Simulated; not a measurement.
(ZnSe)13/(ZnTe)7 zinc blende (110) superlattice on ZnTe

A (110) superlattice of 13 layers of ZnSe and 7 of ZnTe (both in the zinc blende type), in-plane lattice that of ZnTe; the cell holds Zn20Se13Te7.

Method: PBE (plane waves to 420 eV, PAW). Spin–orbit coupling is left out; with elements this heavy it can move edges by tenths of an eV. Its k-point mesh 6×4×1, Fermi–Dirac width 0.01 eV.

```
Property                                                              Value
------------------------------------------------------------------  -------
period                                                              40.58 Å
in-plane lattice vector                                             4.370 Å
PBE gap of the superlattice over the mesh and listed points off it  0.29 eV
```

```xyz
40
Lattice="4.3699 0.0000 0.0000 0.0000 6.1800 0.0000 0.0000 0.0000 40.5826" Properties=species:S:1:pos:R:3 pbc="T T T"
Zn     0.0000     0.0917    -0.0263
Se     2.1850     1.5267    -0.0606
Zn     2.1850     3.1548     1.8752
Se     0.0000     4.6302     1.8855
Zn     0.0000     0.0517     3.8329
Se     2.1850     1.5394     3.8192
Zn     2.1850     3.1366     5.7727
Se     0.0000     4.6251     5.7757
Zn     0.0000     0.0455     7.7233
Se     2.1850     1.5330     7.7191
Zn     2.1850     3.1340     9.6676
Se     0.0000     4.6217     9.6684
Zn     0.0000     0.0440    11.6150
Se     2.1850     1.5316    11.6150
Zn     2.1850     3.1340    13.5623
Se     0.0000     4.6217    13.5615
Zn     0.0000     0.0455    15.5066
Se     2.1850     1.5330    15.5108
Zn     2.1850     3.1366    17.4573
Se     0.0000     4.6251    17.4542
Zn     0.0000     0.0517    19.3971
Se     2.1850     1.5394    19.4108
Zn     2.1850     3.1548    21.3548
Se     0.0000     4.6302    21.3444
Zn     0.0000     0.0917    23.2563
Se     2.1850     1.5267    23.2906
Zn     2.1850     3.0206    25.3052
Te     0.0000     4.6028    25.3592
Zn     0.0000    -0.0445    27.5489
Te     2.1850     1.5084    27.5264
Zn     2.1850     3.0512    29.7153
Te     0.0000     4.5957    29.7292
Zn     0.0000    -0.0343    31.9063
Te     2.1850     1.5096    31.9063
Zn     2.1850     3.0512    34.0972
Te     0.0000     4.5957    34.0833
Zn     0.0000    -0.0445    36.2636
Te     2.1850     1.5084    36.2861
Zn     2.1850     3.0206    38.5073
Te     0.0000     4.6028    38.4534
```
